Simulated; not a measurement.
Consider this model of amorphous Zr$_{20}$O$_{43}$Lu$_{2}$.

```yaml
crystal:
  lattice:
    - [9.42907, 0.09986, 0.24022]
    - [0.09986, 10.07614, 0.05558]
    - [0.24022, 0.05558, 8.86653]
  atoms:
    - { symbol: Zr, position: [0.43661, 0.95334, 0.88987] }
    - { symbol: Zr, position: [0.47779, 0.05309, 0.27178] }
    - { symbol: Zr, position: [0.85530, 0.96921, 0.35763] }
    - { symbol: Zr, position: [0.78356, 0.16543, 0.04690] }
    - { symbol: Zr, position: [0.27386, 0.18804, 0.56640] }
    - { symbol: Zr, position: [0.91943, 0.67367, 0.52496] }
    - { symbol: Zr, position: [0.56785, 0.76189, 0.57353] }
    - { symbol: Zr, position: [0.79776, 0.73355, 0.91572] }
    - { symbol: Zr, position: [0.04733, 0.40438, 0.82385] }
    - { symbol: Zr, position: [0.69380, 0.46355, 0.74328] }
    - { symbol: Zr, position: [0.63971, 0.13771, 0.68008] }
    - { symbol: Zr, position: [0.86123, 0.49390, 0.16664] }
    - { symbol: Zr, position: [0.13761, 0.20661, 0.17253] }
    - { symbol: Zr, position: [0.41168, 0.27307, 0.96107] }
    - { symbol: Zr, position: [0.23449, 0.49939, 0.30642] }
    - { symbol: Zr, position: [0.49793, 0.71735, 0.15334] }
    - { symbol: Zr, position: [0.23494, 0.80987, 0.46580] }
    - { symbol: Zr, position: [0.15544, 0.71868, 0.03937] }
    - { symbol: Zr, position: [0.35418, 0.56124, 0.78119] }
    - { symbol: Zr, position: [0.05158, 0.95143, 0.79738] }
    - { symbol: O, position: [0.27196, 0.37058, 0.11747] }
    - { symbol: O, position: [0.07567, 0.24694, 0.65616] }
    - { symbol: O, position: [0.82177, 0.09351, 0.53024] }
    - { symbol: O, position: [0.26854, 0.37505, 0.79564] }
    - { symbol: O, position: [0.51497, 0.14210, 0.47235] }
    - { symbol: O, position: [0.34842, 0.74683, 0.65033] }
    - { symbol: O, position: [0.92182, 0.47019, 0.65323] }
    - { symbol: O, position: [0.45679, 0.54056, 0.27169] }
    - { symbol: O, position: [0.51088, 0.23216, 0.16799] }
    - { symbol: O, position: [0.75143, 0.80044, 0.44028] }
    - { symbol: O, position: [0.41221, 0.15537, 0.74250] }
    - { symbol: O, position: [0.95449, 0.80088, 0.71600] }
    - { symbol: O, position: [0.74505, 0.27567, 0.83284] }
    - { symbol: O, position: [0.96635, 0.81530, 0.01135] }
    - { symbol: O, position: [0.37059, 0.66057, 0.97900] }
    - { symbol: O, position: [0.27095, 0.12569, 0.00743] }
    - { symbol: O, position: [0.98443, 0.30970, 0.02004] }
    - { symbol: O, position: [0.89042, 0.05582, 0.89198] }
    - { symbol: O, position: [0.84260, 0.52999, 0.92563] }
    - { symbol: O, position: [0.67610, 0.32946, 0.56847] }
    - { symbol: O, position: [0.69693, 0.02009, 0.21185] }
    - { symbol: O, position: [0.73822, 0.67025, 0.69905] }
    - { symbol: O, position: [0.22400, 0.88651, 0.90395] }
    - { symbol: O, position: [0.76160, 0.32327, 0.22382] }
    - { symbol: O, position: [0.52585, 0.55589, 0.61701] }
    - { symbol: O, position: [0.95856, 0.09515, 0.20500] }
    - { symbol: O, position: [0.07268, 0.34628, 0.33192] }
    - { symbol: O, position: [0.13606, 0.59207, 0.85549] }
    - { symbol: O, position: [0.14330, 0.62097, 0.49343] }
    - { symbol: O, position: [0.46084, 0.83977, 0.38754] }
    - { symbol: O, position: [0.59642, 0.80443, 0.93875] }
    - { symbol: O, position: [0.06004, 0.56958, 0.16780] }
    - { symbol: O, position: [0.58232, 0.10298, 0.92777] }
    - { symbol: O, position: [0.51700, 0.44752, 0.88699] }
    - { symbol: O, position: [0.02247, 0.84178, 0.40371] }
    - { symbol: O, position: [0.71409, 0.65603, 0.13730] }
    - { symbol: O, position: [0.18885, 0.98563, 0.60587] }
    - { symbol: O, position: [0.42586, 0.91648, 0.11674] }
    - { symbol: O, position: [0.26288, 0.10804, 0.33887] }
    - { symbol: O, position: [0.32702, 0.36301, 0.45840] }
    - { symbol: O, position: [0.83670, 0.53294, 0.39271] }
    - { symbol: O, position: [0.26245, 0.72222, 0.24347] }
    - { symbol: O, position: [0.57525, 0.93510, 0.68713] }
    - { symbol: Lu, position: [0.90890, 0.30861, 0.49481] }
    - { symbol: Lu, position: [0.55192, 0.36076, 0.36614] }
```

Methods: PBE, scalar-relativistic without spin-orbit coupling; r2SCAN, scalar-relativistic without spin-orbit coupling; HSE06, scalar-relativistic without spin-orbit coupling. Neutral PBE cell, which sets geometry, pressure and energy: sampling: a 2×2×2 Γ-centred mesh; Fermi-Dirac width 0.02 eV; no spin polarisation. Exact exchange is cut at the faces of this 9 Å cell, which leaves hybrid gaps a finite-size error.

A CHGNet melt-quench gave the starting glass, which DFT then relaxed. O atoms were pushed apart under 1.9 Å during the dynamics, to hinder bonds among them. The hot cell started wider than the set density and was brought back towards it in steps. It is the lowest in DFT energy of 2 quenches. It is a model cell: composition and starting density were chosen by hand, and all elements were melted together. No dispersion term was used. Its density started from a set value of 5.65 and ended at 5.65 g/cm³. The simulated quench (nominally 450 K/ps over its main leg) is rapid and tends to freeze in more defects than a deposited or slowly cooled glass has. Values belong to this one cell and scatter from quench to quench. The volume was held where the preparation left it and the shape relaxed.

**Question.** Give the pressure and the spacing of the highest filled and lowest empty levels.

**Answer.** 
```json
{
 "Pressure on a 2×2×2 Γ-centred mesh": "-1.64 GPa",
 "Largest force and stress component on that mesh (the relaxation ran on the zone centre alone)": "0.08 eV/Å and 1.8 GPa",
 "Gap on a 2×2×2 Γ-centred mesh (PBE)": "3.74 eV",
 "Gap at the zone centre (PBE)": "3.74 eV",
 "Gap at the zone centre (r2SCAN)": "4.21 eV",
 "Gap at the zone centre (HSE06)": "5.28 eV",
 "Distance between the nearest levels spread over more than a fifth of the atoms or a third of the atoms of their main element (six at least) (PBE, zone centre)": "3.74 eV"
}
```

**Question.** At PBE and the zone centre, how localised are the states just below and above the Fermi level (participation number: the atoms over which a state spreads)?

**Answer.** The highest filled state is spread over 14.7 atoms' worth, largest on O21, with weights by element (charge in smoothed Voronoi cells) O 0.94, Zr 0.05, Lu 0.01. The lowest empty state is spread over 14.6 atoms' worth, largest on Zr11, with weights by element (charge in smoothed Voronoi cells) Zr 0.63, O 0.36, Lu 0.01.

Bonds are counted up to Zr-Zr 3.41 Å, Zr-O 2.62 Å, Zr-Lu 3.76 Å, O-O 1.58 Å, O-Lu 2.78 Å, Lu-Lu 4.11 Å. Two cations that share two anions don't count as bonded, nor two that share one unless they lie closer than Zr-Zr 3.32 Å, Zr-Lu 3.66 Å, Lu-Lu 4.00 Å.

Added carriers, by PBE, scalar-relativistic without spin-orbit coupling on the zone centre alone. Charged cells keep the cell fixed and stand in a uniform background, with no image correction, at a width of 0.01 eV; where the count is odd the moment is locked at 1 μB, unless the neutral cell bore moments. Each starts from the undistorted neutral geometry alone. PBE's self-interaction favours spread-out carriers, so it can miss traps that a hybrid finds.

**Question.** What happens at PBE when the cell takes an extra electron and the atoms relax?

**Answer.** Relaxation lowers the charged cell by 0.28 eV. The largest moves are O31 0.27 Å, O54 0.18 Å, O36 0.13 Å, Zr14 0.12 Å. The level that holds the added charge spreads over 7.1 atoms' worth, most on Zr11 (weight 0.31): a partly localised carrier. No bond crosses its cut-off with a change of over 0.15 Å (metal-metal contacts aside). Made neutral again at that geometry, the cell lies +0.68 eV from the neutral start.

**Question.** What happens at PBE when the cell takes a hole and the atoms relax?

**Answer.** Relaxation lowers the charged cell by 0.20 eV. The largest moves are O29 0.29 Å, O44 0.23 Å, O33 0.15 Å, O38 0.14 Å. The level that was emptied spreads over 4.0 atoms' worth, most on O21 (weight 0.35): a localised (trapped) carrier, which neighbours of that atom can share. No bond crosses its cut-off with a change of over 0.15 Å (metal-metal contacts aside). Made neutral again at that geometry, the cell lies +0.73 eV from the neutral start.
